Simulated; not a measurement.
Start from AlCr3B4 (space group Pmmm, No. 47; non-magnetic).

```yaml
crystal:
  lattice:
    - [2.90261, 0.00000, 0.00000]
    - [0.00000, 2.91779, 0.00000]
    - [0.00000, 0.00000, 8.03862]
  atoms:
    - { symbol: Al, position: [0.50000, 0.50000, 0.50000] }
    - { symbol: Cr, position: [0.00000, 0.00000, 0.70286] }
    - { symbol: Cr, position: [0.00000, 0.00000, 0.29714] }
    - { symbol: Cr, position: [0.00000, 0.50000, 0.00000] }
    - { symbol: B, position: [0.50000, 0.00000, 0.10770] }
    - { symbol: B, position: [0.50000, 0.00000, 0.89230] }
    - { symbol: B, position: [0.50000, 0.50000, 0.22317] }
    - { symbol: B, position: [0.50000, 0.50000, 0.77683] }
```

Cartesian axes are those of the cell as printed.

Computed with PBEsol, no spin-orbit coupling.

For the base:

The volume per atom is 8.51 Å³.

It is then changed as follows: uniaxial stress, 8 GPa tension along x, with the cell and atoms free to relax against it.

Q: What does the calculation give for the volume per atom after the change?

A: The volume per atom increases by 0.10 Å³ (8.51 Å³ → 8.61 Å³).

Q: What happens to the energy relative to the base?

A: The energy increases by 4.1 meV/atom.

Without a gap, meshes like the base's 14×14×5 leave anisotropic stresses uncertain by several tenths of a GPa, and small strain energies with them. Load acts through the strain it causes; cell and atoms are relaxed under it. Beyond what the load breaks, stability against distortions was not tested. Starting moments died away, wholly or in part, for the base; another magnetic solution may exist. The final runs are not spin-polarised. An odd electron count without spin: AlCr3B4.
